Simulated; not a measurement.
```
CELL_PARAMETERS angstrom
      4.21475     0.00000     0.00000
      0.00000     5.95575     0.00000
      0.00000     0.00000    38.35257
ATOMIC_POSITIONS crystal
  In 0.00000 0.00367 0.00274
  P  0.50000 0.24605 0.99883
  In 0.50000 0.48223 0.05503
  P  0.00000 0.73335 0.05503
  In 0.00000 0.00367 0.10733
  P  0.50000 0.24605 0.11124
  Mg 0.50000 0.49259 0.16502
  Se 0.00000 0.74891 0.16621
  Mg 0.00000 0.00238 0.22164
  Se 0.50000 0.25335 0.22174
  Mg 0.50000 0.50125 0.27725
  Se 0.00000 0.75307 0.27710
  Mg 0.00000 0.00093 0.33271
  Se 0.50000 0.25292 0.33278
  Mg 0.50000 0.50085 0.38835
  Se 0.00000 0.75285 0.38829
  Mg 0.00000 0.00072 0.44388
  Se 0.50000 0.25270 0.44390
  Mg 0.50000 0.50068 0.49947
  Se 0.00000 0.75267 0.49945
  Mg 0.00000 0.00064 0.55503
  Se 0.50000 0.25262 0.55503
  Mg 0.50000 0.50068 0.61060
  Se 0.00000 0.75267 0.61061
  Mg 0.00000 0.00072 0.66619
  Se 0.50000 0.25270 0.66616
  Mg 0.50000 0.50085 0.72172
  Se 0.00000 0.75285 0.72177
  Mg 0.00000 0.00093 0.77736
  Se 0.50000 0.25292 0.77728
  Mg 0.50000 0.50125 0.83282
  Se 0.00000 0.75307 0.83297
  Mg 0.00000 0.00238 0.88843
  Se 0.50000 0.25335 0.88832
  Mg 0.50000 0.49259 0.94504
  Se 0.00000 0.74891 0.94385
```

Method: PBE (plane waves to 420 eV, PAW). No spin–orbit coupling; PBE gaps are too small against experiment. Its k-point mesh 6×4×1, Fermi–Dirac width 0.01 eV.

**Question.** This cell holds two materials in layers. Name them, and give its gap.

**Answer.** A (110) superlattice of 3 layers of InP and 15 of MgSe (both in the zinc blende type), in-plane lattice that of InP; the cell holds In3P3Mg15Se15 (MgSe held in this type, which need not be the stable form).
The strain of bulk MgSe held on this lattice, in plane and along the normal comes out as -0.58 and -0.66 %, then +0.57 % (the two in-plane values would be equal for exactly cubic crystals; their small difference is numerical). The PBE gap of the superlattice over the mesh and listed points off it comes out as 1.22 eV.
